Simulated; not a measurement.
**Carrier properties of GaAs under load (space group P6_3mc)**

Consider the following.

```xyz
4
Lattice="4.0703 0.0000 0.0000 -2.0352 3.5250 0.0000 0.0000 0.0000 6.7053" Properties=species:S:1:pos:R:3 pbc="T T T"
Ga     0.0000     2.3500     0.0024
Ga     2.0352     1.1750     3.3550
As     0.0000     2.3500     2.5121
As     2.0352     1.1750     5.8647
```

Method: r2SCAN with spin-orbit coupling, rigid bands (plane waves, PAW). Condition of this run: hydrostatic pressure of -3.6 GPa (compression positive) (the target of the relaxation). Geometry: cell and atoms relaxed with PBEsol, then loaded as said.

```json
{
  "band_gap": "0.43 eV",
  "electron conductivity mass (300 K, dilute)": "0.040 (x), 0.040 (y), 0.038 (z) mₑ",
  "hole conductivity mass (300 K, dilute)": "0.34 (x), 0.34 (y), 0.86 (z) mₑ",
  "effective density of states N_c (300 K)": "1.7e17 cm⁻³",
  "effective density of states N_v (300 K)": "5.4e18 cm⁻³",
  "density_of_states_mass_electrons": "0.036 mₑ",
  "density_of_states_mass_holes": "0.36 mₑ",
  "Seebeck coefficient, n-type 1e19 cm⁻³, 300 K": "-37 μV/K",
  "Seebeck coefficient, p-type 1e19 cm⁻³, 300 K": "215 μV/K"
}
```

Rigid bands; masses and Seebeck coefficients take one relaxation time τ for all states and one kind of carrier; polarons and phonon drag are left out. Geometry: cell and atoms relaxed with PBEsol.

GaAs under load (space group P6_3mc) is not the form stable at room temperature and pressure; it is a metastable, high-pressure, high- or low-temperature or hypothetical form.
